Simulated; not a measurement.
A structure of AlN-ML on SiC-ML (facing Al atop Si and N atop C, held by symmetry; SiC-ML and AlN-ML a predicted or substrate-bound sheet, here free; layers strained to one cell) off equilibrium:

```
CELL_PARAMETERS angstrom
      3.09123     0.00000     0.00000
     -1.54562     2.67709     0.00000
      0.00000     0.00000    21.35000
ATOMIC_POSITIONS crystal
  Si 0.33333 0.66667 0.42155
  C  0.66667 0.33333 0.42155
  Al 0.33333 0.66667 0.57845
  N  0.66667 0.33333 0.57845
```

The numbers are results of PBE+D3(BJ) (plane waves to 420 eV, PAW), not measurements. Spin–orbit coupling is left out. Its k-point mesh 12×12×1, Fermi–Dirac width 0.01 eV. A dipole correction is on.

Q: What forces act on the atoms (eV/Å, in the order given)?

A: 
```tsv
atom	Fx	Fy	Fz
Si1	0.000	0.000	-0.163
C2	0.000	0.000	-0.228
Al3	0.000	0.000	0.188
N4	0.000	0.000	0.205
```
